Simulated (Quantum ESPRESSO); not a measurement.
## Several settings converged on Ni (Fm-3m, 1 atom in the cell)

```yaml
crystal:
  lattice:
    - [0.00000, 1.75472, 1.75472]
    - [1.75472, 0.00000, 1.75472]
    - [1.75472, 1.75472, 0.00000]
  atoms:
    - { symbol: Ni, position: [0.00000, 0.00000, 0.00000], spin: 1.0 }
```
(The spins are starting values, not results.)

Base method: PBE, PSlibrary PAW (PBE) pseudopotentials (plane waves; Quantum ESPRESSO).

Base settings: ecutwfc = 50 Ry; ecutrho = 300 Ry; occupations = smearing; smearing = gauss; degauss = 0.0073499 Ry; nspin = 2; potentials = {Ni: Ni.pbe-n-kjpaw_psl.1.0.0.UPF}; K_POINTS = automatic 16 16 16 0 0 0; conv_thr = 1e-10 Ry; mixing_beta = 0.3.

The count of work is k-points × plane waves × bands × iterations; it is no time. 

**The k-point mesh at a smearing width of 0.3 eV**

In this ladder: degauss = 0.02205 Ry.

Only quantities that move along the ladder and can be compared are tabulated.

| K_POINTS | free energy less the last step's (meV/atom) | pressure (GPa) | net moment (μB/atom) | count of work / last |
|---|---|---|---|---|
| automatic 6 6 6 0 0 0 | -22.95 | 0.80 | 0.620 | 0.011 |
| automatic 7 7 7 0 0 0 | 4.47 | 1.28 | 0.570 | 0.015 |
| automatic 8 8 8 0 0 0 | -2.37 | 1.84 | 0.690 | 0.020 |
| automatic 10 10 10 0 0 0 | -0.60 | 1.82 | 0.680 | 0.035 |
| automatic 12 12 12 0 0 0 | 0.42 | 1.62 | 0.630 | 0.054 |
| automatic 14 14 14 0 0 0 | 0.58 | 1.52 | 0.610 | 0.078 |
| automatic 18 18 18 0 0 0 | -0.14 | 1.48 | 0.620 | 0.13 |
| automatic 21 21 21 0 0 0 | 0.05 | 1.52 | 0.620 | 0.20 |
| automatic 38 38 38 0 0 0 | 0.00 | 1.52 | 0.620 | 1.0 |

Coarsest K_POINTS that holds the net moment within 0.02 μB/atom of the last step, with all finer ones: automatic 12 12 12 0 0 0, at 0.054 of the last step's count of work; the step before is off by 0.060 μB/atom.

Coarsest K_POINTS that holds the pressure within 0.5 GPa of the last step, with all finer ones: automatic 7 7 7 0 0 0, at 0.015 of the last step's count of work; the step before is off by 0.72 GPa.

Coarsest K_POINTS that holds the free energy within 2 meV/atom of the last step, with all finer ones: automatic 10 10 10 0 0 0, at 0.035 of the last step's count of work; the step before is off by 2.4 meV/atom.

Two neighbours can agree and both be off: automatic 8 8 8 0 0 0 and automatic 10 10 10 0 0 0 differ by 0.03 GPa in the pressure, yet lie about 0.30 GPa from the last step.

**The width of Methfessel-Paxton smearing**

In this ladder: smearing = mp; K_POINTS = automatic 26 26 26 0 0 0.

Narrow widths need finer meshes than wide ones, so the last steps can hold mesh noise.

Only quantities that move along the ladder and can be compared are tabulated; pressure and forces are left out, as mesh noise rules them at narrow widths.

| degauss | free energy less the last step's (meV/atom) | net moment (μB/atom) |
|---|---|---|
| 0.073499 Ry | -10.57 | 0.440 |
| 0.036749 Ry | -3.68 | 0.680 |
| 0.02205 Ry | -1.91 | 0.640 |
| 0.0147 Ry | -0.42 | 0.640 |
| 0.0073499 Ry | -0.01 | 0.660 |
| 0.0036749 Ry | 0.00 | 0.660 |

Widest degauss that holds the free energy within 0.5 meV/atom of the last step, with all finer ones: 0.0147 Ry; the step before is off by 1.9 meV/atom.

Widest degauss that holds the net moment within 0.01 μB/atom of the last step, with all finer ones: 0.0073499 Ry; the step before is off by 0.020 μB/atom.

**The number of bands**

The mesh stays at the base's, so the ladder's end is converged at best in this setting alone.

Only quantities that move along the ladder and can be compared are tabulated.

With 5 bands per spin, the 10 valence electrons of this pseudopotential fill every band, which forces the moment to zero. The first row's large error comes from this lack of empty states.

```csv
nbnd,free energy less the last step's (meV/atom),pressure (GPa),net moment (μB/atom),count of work / last
5,262.38,4.13,0.000,0.42
6,0.00,0.81,0.600,0.29
7,0.00,0.79,0.600,0.21
8,0.00,0.80,0.600,0.26
9,0.00,0.82,0.600,0.27
11,0.00,0.80,0.600,0.32
15,0.00,0.80,0.600,0.41
21,0.00,0.79,0.600,0.57
37,0.00,0.80,0.600,1.0
```

Coarsest nbnd that holds the free energy within 0.5 meV/atom of the last step, with all finer ones: 6, at 0.29 of the last step's count of work; the step before is off by 260 meV/atom.

Coarsest nbnd that holds the pressure within 0.5 GPa of the last step, with all finer ones: 6, at 0.29 of the last step's count of work; the step before is off by 3.3 GPa.

Coarsest nbnd that holds the net moment within 0.05 μB/atom of the last step, with all finer ones: 6, at 0.29 of the last step's count of work; the step before is off by 0.60 μB/atom.

On the base run: the starting cell has typed, rounded lattice constants, without a prior relaxation at this level. Its lattice was rescaled by up to half a per cent. With one magnetic atom in the cell only a parallel order is possible.

Left out of this page: 2 runs of the series outside the window shown, repeating another row's setting, or not comparable.
